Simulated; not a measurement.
Worked calculations on one periodic cell of amorphous Si18Ba6O42: Si18Ba6O42, 66 atoms, volume 1074.1 Å³, made by a melt-quench on the CHGNet potential and relaxed with DFT. O atoms were pushed apart under 1.9 Å during the dynamics, to hinder bonds among them. It is a model cell: composition and starting density were chosen by hand, and all elements were melted together. Cycles of charging were run to anneal it. Method: PBE, scalar-relativistic without spin-orbit coupling (plane waves to 420 eV, PAW). Sampling: a 2×2×2 Γ-centred mesh; Fermi-Dirac width 0.02 eV; no spin polarisation. Its volume was relaxed, its shape was free, and it stands at a mean pressure of 0.0 GPa with stress components up to 0.0 GPa; the relaxation ran on the zone centre alone. Its density went from a set 3.25 to 3.09 g/cm³. The cell is small and was quenched far faster than a real film, so it is one sample of the glass.

Four energies for an added electron at PBE on the zone centre alone (charged cells in a uniform background, spin-polarised): neutral at the neutral geometry -71054.831 eV; charged at the neutral geometry -71047.330 eV; charged and relaxed -71047.356 eV; neutral at the charged geometry -71054.799 eV.

**Question.** Find the two relaxation energies and their sum, the reorganisation energy.

**Answer.** On charging: -71047.330 − (-71047.356) = 0.026 eV. On discharging: -71054.799 − (-71054.831) = 0.032 eV. The sum is 0.058 eV. The carrier's level spreads over 37 of the 66 atoms' worth, more than a fifth of the atoms or a third of the atoms of its main element (six at least), and the sum is small, so it counts as a band carrier, whose relaxation energy shrinks as the cell grows. PBE's self-interaction favours spread-out carriers, so a hybrid can localise more.

Four energies for a hole at PBE on the zone centre alone (charged cells in a uniform background, spin-polarised): neutral at the neutral geometry -71054.831 eV; charged at the neutral geometry -71058.150 eV; charged and relaxed -71058.653 eV; neutral at the charged geometry -71053.291 eV.

**Question.** Find the two relaxation energies and their sum, the reorganisation energy.

**Answer.** On charging: -71058.150 − (-71058.653) = 0.503 eV. On discharging: -71053.291 − (-71054.831) = 1.540 eV. The sum is 2.043 eV. The carrier's level spreads over 3 of the 66 atoms' worth, so it counts as localised, most on one O atom with neighbours Si 1.57 Å, Ba 2.39 Å (neutral geometry). The charged cells' energies are uncorrected: the image energy of a point charge in this cell, 2.84 × 14.40 / (2 × 10.2) = 2.0 eV before screening, is screened by electrons alone at the fixed geometry and by ions too after relaxing, and the carrier can be spread before it relaxes, so the charging term can be off by up to that value times 1/ε∞, some tenths of an eV. The discharging term compares two neutral cells, so no image energy enters it directly. PBE's self-interaction favours spread-out carriers, so a hybrid can localise more.
